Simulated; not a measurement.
Cell and atoms of amorphous Ge₃₆S₇₂:

```xyz
108
Lattice="14.0138 -0.4253 -0.0976 -0.4253 13.5938 0.5810 -0.0976 0.5810 15.0020" Properties=species:S:1:pos:R:3 pbc="T T T"
Ge     2.0627    12.7048     0.6396
Ge    11.8417     8.1483     5.1185
Ge     5.2588     6.8036     7.5599
Ge    -0.0655     7.8235    12.8055
Ge    12.0528     6.8003     2.4550
Ge     3.2842     1.7709     6.7616
Ge    11.0868     3.8513     0.4572
Ge     4.4088     8.1666     1.3296
Ge    12.5969     2.0578    10.6256
Ge     3.0534     8.7294    12.8659
Ge     7.9903     7.3723     5.7789
Ge    10.1794     3.5702     5.8969
Ge     5.4225     0.1088     5.4093
Ge    11.9854     9.4043    14.5947
Ge     5.6030     3.6638    13.3948
Ge    11.3941    11.9283     4.9521
Ge     4.6768     0.7967    12.3317
Ge    11.9492    12.0142     8.8598
Ge    11.3126     1.1156     0.6466
Ge    10.6372     4.7762    11.8191
Ge     0.0656     1.9873     7.5426
Ge     8.6744    11.5974    10.0875
Ge     6.0794    12.1967    11.1231
Ge     4.5617     5.1665     1.3272
Ge     1.9965     9.1323    10.1522
Ge     8.0483     5.7342    12.5468
Ge     6.7122    11.0100     3.2233
Ge     3.4622    11.0348     3.2453
Ge     0.6108     8.2032     7.7132
Ge     0.6213     2.0062     1.7001
Ge     3.8972     2.2139     2.0022
Ge     0.2367     1.8017    13.0810
Ge     7.6251     3.8858     7.5212
Ge    11.5093    11.2107    12.2402
Ge     9.1636     0.8092     3.8496
Ge     6.9739     8.6490    14.0680
S      2.0840     7.5321     6.0928
S      7.0460    10.1541    10.7377
S      6.1440     3.9241     5.7962
S      6.2150     6.8044     1.1026
S     10.0519    10.8380     8.5223
S      8.9136     3.6562    12.7811
S     12.6286     1.4139     2.5373
S     13.5541     8.0553     3.6539
S      9.3912     6.4257    10.8664
S      1.2551    10.0002    12.1306
S      1.1072     3.9395     8.1987
S      2.7641    11.2114     5.4205
S      5.3853     3.8729     2.8684
S     13.1586    11.4715    10.6714
S      4.6103    11.4197     6.2701
S     -0.0794     8.8430    14.9657
S      9.1967     5.4656     6.8862
S     11.0984     9.0196    12.5053
S     11.9872     1.1736    12.5883
S      4.1206     8.8626    10.8447
S      1.9827    10.5991     1.6146
S      4.0652    13.8553    15.1258
S      4.8026     4.9847     8.8736
S      9.3725     0.2867     1.6910
S     12.1666     0.9063     8.6148
S      4.2997     9.9356    14.3817
S      1.9386     3.4003     2.7709
S      7.2498    13.2494     9.4959
S      9.8718    12.6218    11.6714
S     10.6338     6.4625     4.2045
S     12.4257     3.8929     6.0983
S      9.7445     3.0365     3.7842
S      3.9873     2.8198    11.7947
S     10.7793     8.2746     1.3127
S      1.0588     7.1430     9.6556
S      4.9292    12.6585     3.0362
S      2.1277     6.7907    13.1901
S      3.7435     4.3209    14.7800
S      8.0972     9.5153     0.6064
S      4.8269     9.1592     3.3387
S     11.9753    11.6552    14.3875
S     11.9906     5.3281    13.4997
S     12.4444     7.5392     7.2448
S      8.9834     6.9865    14.2824
S      2.3793     3.8700     6.5845
S     11.5327     3.9068     9.9525
S      2.8682     6.6312     1.7666
S     12.7928     4.8528     1.7432
S      9.0997     2.2033     7.3645
S      7.1052     7.9611     7.9350
S      1.7647     0.5633     7.8897
S      3.7394     8.3809     6.9817
S      5.8607     5.8706    12.4370
S      6.6767    11.0093     0.9278
S      6.9351     0.9856    12.6108
S      6.9403    12.5596    13.1374
S      9.5085    13.0230     5.9673
S      0.9524    13.4587    13.6283
S      1.2992    10.2817     8.3830
S      5.2946     1.1165     7.5098
S      6.6959     4.4998     9.4897
S      5.8489     5.9416     5.4736
S      0.7781     2.7243    11.0890
S     10.3524     9.7781     5.2602
S      0.8997    13.4593     2.3909
S      3.9110    12.7778    11.3167
S     12.8967    12.0108     6.8877
S      0.5475     3.3826    14.5863
S      9.0768     5.0685     0.8507
S      6.9586     1.2628     4.2252
S      3.5109     1.0316     4.6355
S     13.1721     2.0854     5.4286
```

These are PBE, scalar-relativistic without spin-orbit coupling (plane waves to 420 eV, PAW) values and carry that method's errors.

The cell was made by melting and quenching with the CHGNet potential and then relaxed with DFT. The hot cell started wider than the set density and was brought back towards it in steps. It is the lowest in DFT energy of 8 quenches. It is a model cell: composition and starting density were chosen by hand, and all elements were melted together. No dispersion term was used. Its density started from a set value of 2.87 and ended at 2.87 g/cm³. Cooling (nominally 170 K/ps over its main leg) ran many orders faster than in experiment, which tends to leave more defects and strain. One small periodic cell is one sample of the glass; other quenches scatter about these values. The volume was held where the preparation left it and the shape relaxed, at a PBE pressure of 1.3 GPa. Stress components on the final sampling reach 1.3 GPa.

Cut-offs for bonds: Ge-Ge 2.85 Å, Ge-S 2.76 Å, S-S 2.39 Å.

Problem. Give the coordination numbers, mean bond lengths and angles.

Solution. 
```json
{
  "Mean coordination of Ge": "3.78 (8 with 3, 28 with 4)",
  "Mean coordination of S": "2.11 (64 with 2, 8 with 3)",
  "Mean Ge-S bond": "2.300 Å (spread 0.096 Å, 134 counted)",
  "Mean S-S bond": "2.062 Å (spread 0.012 Å, 9 counted)",
  "Mean Ge-Ge bond": "2.752 Å (spread 0.000 Å, 1 counted)",
  "Bond angle at Ge": "mean 106.8°, spread 11.1°",
  "Bond angle at S": "mean 97.4°, spread 13.2°"
}
```

Problem. List the pairs of like atoms that count as bonded by the rules above.

Solution. Ge7-Ge19 (2.75 Å), S37-S88 (2.06 Å), S39-S98 (2.06 Å), S47-S81 (2.06 Å), S48-S51 (2.04 Å), S59-S97 (2.05 Å), S67-S108 (2.07 Å), S75-S90 (2.09 Å), S80-S105 (2.06 Å), S91-S92 (2.07 Å).
